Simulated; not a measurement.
Seebeck coefficient (μV/K, mean over directions) of p-type MgO (Fm-3m) against carrier density, HSE06, rigid bands. Computed gap 6.47 eV; densities at which minority carriers matter at this gap, or further valleys turn the trend, are left out. Conductivity mass 2.1 mₑ (harmonic mean over directions), N_v = 2.8e20 cm⁻³ at 300 K.

```tsv
hole density	300 K	500 K
1e16 cm⁻³	1093	1161
1e17 cm⁻³	895	963
1e18 cm⁻³	696	764
3e18 cm⁻³	602	___
1e19 cm⁻³	498	___
3e19 cm⁻³	404	472
1e20 cm⁻³	303	___
3e20 cm⁻³	214	277
1e21 cm⁻³	128	183
```

**Question.** Fill in the missing entries.

**Answer.** 
- 3e18 cm⁻³, 500 K: 670
- 1e19 cm⁻³, 500 K: 566
- 1e20 cm⁻³, 500 K: 369

Rigid bands with a gap fixed in temperature, one relaxation time for all states, no polarons or phonon drag, and whether or not such doping can be reached. Spin-orbit coupling is left out. Geometry: cell and atoms relaxed with PBEsol.
